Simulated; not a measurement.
## The (10-10) surface of 6H silicon carbide in its 1x1 cell (cut with top plane 2 C + 2 Si, bottom plane 2 C + 2 Si), relaxed from an ideal cut (the real face may reconstruct), outermost plane spacing 0.89 Å in the ideal cut

All values below come from r2SCAN, at the PBE geometry (plane waves to 500 eV, PAW).

Set-up: 52 atoms, C26Si26, 10.7 Å thick at the start; mesh 8x2x1; 0.025 eV smearing; dipole correction on; single point; on the structure that PBE left under its start's symmetry; no spin (no spin-polarised run to compare, though such a face may carry moments), no spin-orbit, no U. The slab shows no gap on its mesh.

The surface energy (mean of both faces) is 4.18 J/m². The work function of the top face comes out as 5.36 eV and the ionisation potential (bulk valence edge below the top vacuum level) is 6.40 eV. The cost comes out as roughly 4 core-minutes.
